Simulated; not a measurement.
Band offset of CdTe/AgI (110) on CdTe by the potential line-up, from a (110) superlattice of 7 layers of CdTe and 7 of AgI (both in the zinc blende type), in-plane lattice that of CdTe; the cell holds Cd7Te7Ag7I7 (AgI held in this type, which need not be the stable form). Offsets are the edge of AgI less that of CdTe.

Methods: PBE (plane waves to 420 eV, PAW); HSE06 (plane waves to 420 eV, PAW). Geometries and values that name no level are of the first. No spin–orbit coupling; with elements this heavy it can move edges by tenths of an eV. Its k-point mesh 5×4×1, Fermi–Dirac width 0.01 eV. HSE06 ran on meshes of its own (4×3×4); its edges and gaps are taken over the mesh and over extra points off it, mostly where PBE has its edges.

```csv
quantity (eV),CdTe,AgI
valence edge over the bulk's mean potential (HSE06),-0.650,-0.998
conduction edge over the same (HSE06),0.772,1.506
```

In the superlattice the mean electrostatic potential energy in AgI lies -0.050 eV against that in CdTe (PBE).

Task: Work out the offsets and the type of alignment.

Result: Valence: -0.998 − (-0.650) + (-0.050) = -0.40 eV. Conduction: 1.506 − (0.772) + (-0.050) = +0.68 eV. The junction is type I (straddling).
